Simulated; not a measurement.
# AlAs, point defects

Start from a 24-atom supercell of AlAs in the zinc blende structure (space group F-43m, No. 216; a = 5.675 Å) at its relaxed geometry.

One neutral defect a cell, atoms relaxed at fixed cell.

Calculations: unnamed code, PBEsol, PAW, cutoff 420 eV, no spin-orbit coupling.

```json
[
 {"case": "perfect supercell", "largest displacement of a host atom from its site in the perfect cell": "–", "total moment of the cell": "–", "pressure": "0.0 GPa"},
 {"case": "Cu on a Al site", "largest displacement of a host atom from its site in the perfect cell": "0.09 Å", "total moment of the cell": "0.0 μB", "pressure": "-0.8 GPa"},
 {"case": "As interstitial (started 2.32 Å from the nearest host atom)", "largest displacement of a host atom from its site in the perfect cell": "1.34 Å", "total moment of the cell": "0.1 μB", "pressure": "2.8 GPa"},
 {"case": "Li interstitial (started 2.46 Å from the nearest host atom)", "largest displacement of a host atom from its site in the perfect cell": "___", "total moment of the cell": "0.0 μB", "pressure": "___"}
]
```

Task: What belongs in the blanks?

Result: 
- Li interstitial (started 2.46 Å from the nearest host atom), largest displacement of a host atom from its site in the perfect cell: 0.05 Å
- Li interstitial (started 2.46 Å from the nearest host atom), pressure: 0.5 GPa

The cell is small, so the values are those of an ordered compound at a high defect concentration; dilute-limit values will differ. The mesh was chosen for an insulator and is coarse for cells without a gap, among them both interstitials. Starting moments died away, wholly or in part, for Cu on a Al site, As interstitial (started 2.32 Å from the nearest host atom) and Li interstitial (started 2.46 Å from the nearest host atom); another magnetic solution may exist.
